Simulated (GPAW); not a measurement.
A relaxation of the atoms of InCl (Cmcm, lowered to Cm by moving one atom; 4 atoms in the cell) with GPAW.

Method: LDA (Perdew-Wang 92), GPAW PAW datasets LDA (gpaw-data 1.0.1) (plane waves; GPAW).

The change in words: one atom moved by 0.15 angstrom; occupations.name: fixed-uniform → fermi-dirac; occupations.width: default → 0 eV; optimizer: default → BFGS; fmax: default → 0.01 eV/Å. Reference geometry:
```yaml
crystal:
  lattice:
    - [2.17425, -6.13817, 0.00000]
    - [2.17425, 6.13817, 0.00000]
    - [0.00000, 0.00000, 4.45587]
  atoms:
    - { symbol: In, position: [0.39030, 0.60970, 0.75000] }
    - { symbol: In, position: [0.60970, 0.39030, 0.25000] }
    - { symbol: Cl, position: [0.84043, 0.15957, 0.25000] }
    - { symbol: Cl, position: [0.15957, 0.84043, 0.75000] }
```

Reference input (self-consistent single point, DFT LDA (Perdew-Wang 92), plane waves, GPAW PAW datasets LDA (gpaw-data 1.0.1)): mode = pw; ecut = 550 eV; xc = LDA; kpts = 3 3 3; mesh shift (steps) = 0 0 0; occupations.name = fixed-uniform; nbands = -6; convergence.density = 1e-05 e/electron; convergence.bands = -4; symmetry.symmorphic = false; symmetry.tolerance = 0.0005; maxiter = 150. This run's input differs from it in these lines:

```diff
@@ -1,4 +1,5 @@
 from ase import Atoms
+from ase.optimize import BFGS
 from ase.units import GPa
-from gpaw import GPAW, PW
+from gpaw import GPAW, PW, FermiDirac
 
@@ -8,3 +9,3 @@
                     [0.000000, 0.000000, 4.455868]],
-              scaled_positions=[[0.390300, 0.609700, 0.750000],
+              scaled_positions=[[0.390300, 0.609700, 0.783663],
                                 [0.609700, 0.390300, 0.250000],
@@ -17,3 +18,3 @@
             kpts=(3, 3, 3),
-            occupations={'name': 'fixed-uniform'},
+            occupations=FermiDirac(0.0),
             nbands=-6,
@@ -25,2 +26,8 @@
 atoms.calc = calc
+
+opt = BFGS(atoms, logfile='-')
+converged = opt.run(fmax=0.01, steps=40)
+print('Relaxation converged:', converged)
+print('Cell:', atoms.cell.cellpar().round(4))
+print(atoms.get_scaled_positions().round(5))
```

Output, abridged:

```
     iter     time        total  log10-change:
                         energy   eigst   dens
iter:   1 --:--:--   -14.707360   -0.13
iter:   2 --:--:--   -14.632562   -1.25  -1.38
iter:   3 --:--:--   -14.346439   -1.78  -1.42
iter:   4 --:--:--   -14.311215   -2.16  -1.67
iter:   5 --:--:--   -14.298717   -2.69  -1.80
iter:   6 --:--:--   -14.297625c  -2.89  -2.26
iter:   7 --:--:--   -14.292959c  -3.44  -2.34
iter:   8 --:--:--   -14.292976c  -4.46  -2.71
iter:   9 --:--:--   -14.292842c  -4.72  -2.98
iter:  10 --:--:--   -14.292803c  -4.99  -3.00
iter:  11 --:--:--   -14.292795c  -6.03  -3.59
iter:  12 --:--:--   -14.292793c  -6.30  -3.60
iter:  13 --:--:--   -14.292794c  -7.02  -3.66
iter:  14 --:--:--   -14.292793c  -6.67  -4.06
iter:  15 --:--:--   -14.292792c  -7.50c -4.26
iter:  16 --:--:--   -14.292792c  -8.18c -4.39
iter:  17 --:--:--   -14.292792c  -7.86c -4.47
iter:  18 --:--:--   -14.292792c  -7.92c -4.68
iter:  19 --:--:--   -14.292792c  -8.95c -4.70
iter:  20 --:--:--   -14.292792c  -8.80c -4.69
iter:  21 --:--:--   -14.292792c  -8.89c -4.73
iter:  22 --:--:--   -14.292792c  -8.47c -4.78
iter:  23 --:--:--   -14.292792c  -9.29c -4.99
iter:  24 --:--:--   -14.292792c  -9.44c -5.07c
Converged after 24 iterations.

Dipole moment: (-0.000000, -0.004067, 0.741203) |e|*Ang

Energy contributions relative to reference atoms: (reference = -344706.840110)

Kinetic:        +25.463531
Potential:      -26.968751
External:        +0.000000
XC:             -13.109812
Entropy (-ST):   +0.000000
Local:           +0.322240
SIC:             +0.000000
--------------------------
Free energy:    -14.292792
Extrapolated:   -14.292792

Showing only first 2 kpts
 Kpt  Band  Eigenvalues  Occupancy
  0    18      0.29664    2.00000
  0    19      2.02152    2.00000
  0    20      6.36724    0.00000
  0    21      7.12324    0.00000

  1    18      1.30162    2.00000
  1    19      2.12635    2.00000
  1    20      5.12314    0.00000
  1    21      6.17079    0.00000

Fermi level: 3.42073

Gap: 1.730 eV
Transition (v -> c):
   [... lines left out ...]
Direct gap: 1.920 eV
Atomic positions and initial magnetic moments
Free energy:    -14.294157
Fermi level: 3.42408
Gap: 1.735 eV
Direct gap: 1.923 eV
Atomic positions and initial magnetic moments
Free energy:    -14.307606
Fermi level: 3.52350
Gap: 1.860 eV
   [... lines left out ...]
Relaxation converged: True
Cell: [  6.5119   6.5119   4.4559  90.      90.     140.9899]
[[0.38338 0.61662 0.76282]
 [0.61672 0.38328 0.26613]
 [0.8441  0.1559  0.25122]
 [0.15577 0.84423 0.75335]]
Energy (eV): -14.313219
Stress tensor:
     0.017093     0.000000     0.000000
     0.000000     0.013931     0.000058
     0.000000     0.000058     0.017881
Stress (GPa, Voigt): [2.7386 2.2321 2.8649 0.0093 0.     0.    ]
```

The run converged to its force threshold, with the cell held fixed. The final positions still lack the Cmcm symmetry of the reference geometry. Along soft directions such a threshold can leave atoms visibly off their minimum, so this is no evidence of a real polar distortion. GPAW prints stress with tension positive. 

Summary of the result:
- Free energy E − TS (from the program's reference atoms): -14.3132 eV
- Top of the valence band (on the code's own zero): 2.57 eV
- Gap on the k-point mesh: 1.87 eV
- Pressure: -2.61 GPa
- Largest force (vector length): 0.009 eV/Å
- Relaxation steps: 13

The starting cell comes from a database of computed structures (which also holds hypothetical and non-ambient phases and stackings), without a prior relaxation at this level. Its lattice was rescaled by up to half a per cent. For this run, on top of that: one atom moved by 0.15 angstrom.

Cost on one core of a shared machine: roughly 2 min.
